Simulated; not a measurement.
```
CELL_PARAMETERS angstrom
      3.31285     0.00000     0.00000
     -1.65642     2.86901     0.00000
      0.00000     0.00000    27.58000
ATOMIC_POSITIONS crystal
  S  0.66667 0.33333 0.33106
  Ta 0.33333 0.66667 0.38806
  S  0.66667 0.33333 0.44456
  Se 0.00000 0.00000 0.54828
  Mo 0.33333 0.66667 0.60837
  Se 0.00000 0.00000 0.66879
```

Computed with PBE+D3(BJ) (plane waves to 420 eV, PAW). Spin–orbit coupling is left out; the runs are not spin-polarised. Its k-point mesh 15×15×1, Fermi–Dirac width 0.05 eV. A dipole correction is on.

Name the layers and their stacking, and give its binding and band alignment.

MoSe2 (1×1) on TaS2 (1×1), started at antiparallel, shifted by (2/3,1/3) (TaS2 trigonal-prismatic (1H); MoSe2 trigonal-prismatic (1H); facing atoms over hollows or bridges; layers strained to one cell).
step of the vacuum level across the stack (top less bottom): -0.71 eV
in-plane strain of MoSe2 against the same sheet relaxed alone: +0.9 %
interaction energy of the frozen layers: -34.7 meV/Å²
interaction energy without the D3 term at this geometry: +5.8 meV/Å²
work functions of the lower and upper faces: 5.98 and 5.27 eV
electron and hole barriers of MoSe2, by shifting the isolated sheet's edges rigidly with the potential inside it: 1.39 and 0.07 eV
work function of the free TaS2 face: 5.89 eV
electron barrier by the Schottky–Mott rule, from the layers frozen as in the stack: 2.02 eV
